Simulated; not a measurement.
Base system: AlN in the rock salt structure (space group Fm-3m, No. 225; a cell from a computed database, its experimental status unchecked).

```
AlN
1.0
    0.00000     2.02262     2.02262
    2.02262     0.00000     2.02262
    2.02262     2.02262     0.00000
Al N
1 1
Direct
  0.50000   0.50000   0.50000
  0.00000   0.00000   0.00000
```

Levels (PAW): PBEsol (420 eV, spin-orbit coupling left out); r2SCAN (500 eV, no SOC); HSE06 (420 eV, spin-orbit coupling left out).

One geometry, relaxed with PBEsol, under each level:

Notes on the quantities. hole mass: degenerate bands, along [100].

| level | band gap | lowest conduction level above the VBM at special points | electron mass | hole mass | pressure |
|---|---|---|---|---|---|
| PBEsol | 4.55 eV | X 4.55 eV; Γ 5.63 eV; U 5.76 eV; K 5.76 eV | 0.58 mₑ along k, 0.33 mₑ across (at X) | 0.33, 0.91, 0.91 mₑ (at Γ) | 0.00 GPa |
| r2SCAN | … | … | … | … | … |
| HSE06 | 6.02 eV | X 6.02 eV; Γ 7.18 eV; U 7.27 eV | – | – | – |

Problem. Give the withheld r2SCAN results.

Solution. 
- r2SCAN, band gap: 5.47 eV
- r2SCAN, lowest conduction level above the VBM at special points: X 5.47 eV; Γ 6.45 eV; U 6.70 eV; K 6.70 eV
- r2SCAN, electron mass: 0.57 mₑ along k, 0.34 mₑ across (at X)
- r2SCAN, hole mass: 0.33, 0.90, 0.90 mₑ (at Γ)
- r2SCAN, pressure: -1.52 GPa

Single points use the geometry relaxed with PBEsol. Their cutoffs differ, which shifts pressures a little. HSE06 gaps are upper bounds (no full band path). Masses are band curvatures over ±0.01 Å⁻¹ around the edge. Along k means along the line from Γ to the band edge. No phonon test of stability was made. This is not the structure that AlN has at room temperature and ambient pressure.
